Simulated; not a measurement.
## GaN: response to strain

Consider GaN in the zinc blende structure (space group F-43m, No. 216; a = 4.549 Å). Axes: x, y, z lie along the cube axes.

Strains are applied to the cell and any free atomic positions relax; under biaxial strain the out-of-plane vector relaxes too.

Method: PBE, PAW, 420 eV (no SOC).

Candidates:
(a) biaxial strain +2.50 %, plane normal [001], relaxed out of plane
(b) biaxial strain −3.00 %, plane normal [001], relaxed out of plane
(c) biaxial strain −1.50 %, plane normal [001], relaxed out of plane
(d) biaxial strain −0.50 %, plane normal [001], relaxed out of plane
(e) biaxial strain −1.00 %, plane normal [001], relaxed out of plane

Notes on the quantities. energy relative to the base: free energy F.

### Question
Order them by energy relative to the base, lowest first.

### Answer
(d) biaxial strain −0.50 %, plane normal [001], relaxed out of plane (+0.5 meV/atom), (e) biaxial strain −1.00 %, plane normal [001], relaxed out of plane (+1.9 meV/atom), (c) biaxial strain −1.50 %, plane normal [001], relaxed out of plane (+4.3 meV/atom), (a) biaxial strain +2.50 %, plane normal [001], relaxed out of plane (+11 meV/atom), (b) biaxial strain −3.00 %, plane normal [001], relaxed out of plane (+18 meV/atom)

Whether these cells are dynamically stable was not tested. This is not the structure that GaN has at room temperature and ambient pressure.
